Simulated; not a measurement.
The reference is TiB2 (space group P6/mmm, No. 191).

```yaml
crystal:
  lattice:
    - [3.01738, 0.00000, 0.00000]
    - [-1.50869, 2.61313, 0.00000]
    - [0.00000, 0.00000, 3.18507]
  atoms:
    - { symbol: Ti, position: [0.00000, 0.00000, 0.00000] }
    - { symbol: B, position: [0.33333, 0.66667, 0.50000] }
    - { symbol: B, position: [0.66667, 0.33333, 0.50000] }
```

Cartesian axes are those of the cell as printed.

Method: PBEsol, PAW, cutoff 420 eV, no SOC.

For the base:

* **Shortest interatomic distance**: 1.742 Å
* **Pressure**: 0.0 GPa

Now apply this change: tensile biaxial strain of 0.93 % in the plane normal to [001], as in epitaxy on a mismatched substrate; the out-of-plane cell vector and the atoms relax.

### Question
Predict the new pressure.

### Answer
The pressure (mean of the normal stresses, compression positive) goes from zero to -4.1 GPa.

The mesh was chosen for an insulator and is coarse for the gapless case. Without a gap, meshes like the base's 13×13×10 leave anisotropic stresses uncertain by several tenths of a GPa, and small strain energies with them. Whether these cells are dynamically stable was not tested. All final runs are without spin polarisation.
